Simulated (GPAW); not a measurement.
GPAW run on fcc Hf (Fm-3m, 1 atom in the cell; hafnium's stable phase at ambient conditions is hcp): self-consistent single point.

Method: PBEsol, GPAW PAW datasets PBEsol (made by gpaw-setup) (plane waves; GPAW 25.7.0).

```yaml
crystal:
  lattice:
    - [0.00000, 2.22000, 2.22000]
    - [2.22000, 0.00000, 2.22000]
    - [2.22000, 2.22000, 0.00000]
  atoms:
    - { symbol: Hf, position: [0.00000, 0.00000, 0.00000] }
```

Reference input (self-consistent single point, DFT LDA (Perdew-Wang 92), plane waves, GPAW PAW datasets LDA (gpaw-data 1.0.1)): mode = pw; ecut = 600 eV; xc = LDA; kpts = 13 13 13; mesh shift (steps) = 0 0 0; occupations.name = fermi-dirac; occupations.width = 0.05 eV; nbands = -9; convergence.forces = 0.001 eV/Å; symmetry.symmorphic = false; symmetry.tolerance = 0.0005; maxiter = 150. This run's input differs from it in these lines:

```diff
@@ -12,3 +12,3 @@
 calc = GPAW(mode={'name': 'pw', 'ecut': 600},
-            xc='LDA',
+            xc='PBEsol',
             kpts=(13, 13, 13),
```

Its files differ too (potentials: GPAW PAW datasets PBEsol (made by gpaw-setup)).

The program printed (abridged):

```
     iter     time        total  log10-change:
                         energy   eigst   dens  force
iter:   1 --:--:--    -8.098862
iter:   2 --:--:--    -8.085903   -2.12  -1.35
iter:   3 --:--:--    -8.015122   -1.95  -1.38
iter:   4 --:--:--    -8.019177   -3.78  -2.17
iter:   5 --:--:--    -8.009686   -2.99  -2.18
iter:   6 --:--:--    -8.008950   -4.59  -2.90
iter:   7 --:--:--    -8.008966c  -5.95  -3.34
iter:   8 --:--:--    -8.008955c  -5.73  -3.23
iter:   9 --:--:--    -8.008955c  -8.35c -4.28c
iter:  10 --:--:--    -8.008955c  -8.80c -4.53c -23.19c
Converged after 10 iterations.

Dipole moment: (-0.000000, -0.000000, -0.000000) |e|*Ang

Energy contributions relative to reference atoms: (reference = -409762.375317)

Kinetic:         +6.277372
Potential:       -5.778999
External:        +0.000000
XC:              -7.996257
Entropy (-ST):   -0.011638
Local:           -0.505252
SIC:             +0.000000
--------------------------
Free energy:     -8.014773
Extrapolated:    -8.008955

Showing only first 2 kpts
 Kpt  Band  Eigenvalues  Occupancy
  0     4      2.64369    2.00000
  0     5     11.29606    0.00000
  0     6     11.29606    0.00000
  0     7     11.29606    0.00000

  1     4      2.92517    2.00000
  1     5     10.96957    0.00000
  1     6     11.46293    0.00000
  1     7     11.46293    0.00000

Fermi level: 9.88856

No gap
No difference between direct/indirect transitions
Energy (eV): -8.008955

Forces in eV/Ang:
  0 Hf    0.00000    0.00000    0.00000

Stress tensor:
     0.006235    -0.000000    -0.000000
    -0.000000     0.006235     0.000000
    -0.000000     0.000000     0.006235
Stress (GPa, Voigt): [ 0.9989  0.9989  0.9989  0.     -0.     -0.    ]
```

The run converged in 10 iterations. GPAW prints stress with tension positive. Against the reference run the pressure goes from -5.16 to -1.00 GPa.

The starting cell comes from a database of published, mostly measured structures (it also holds non-ambient and calculated ones), without a prior relaxation at this level.

Cost on one core of a shared machine: roughly 40 s.
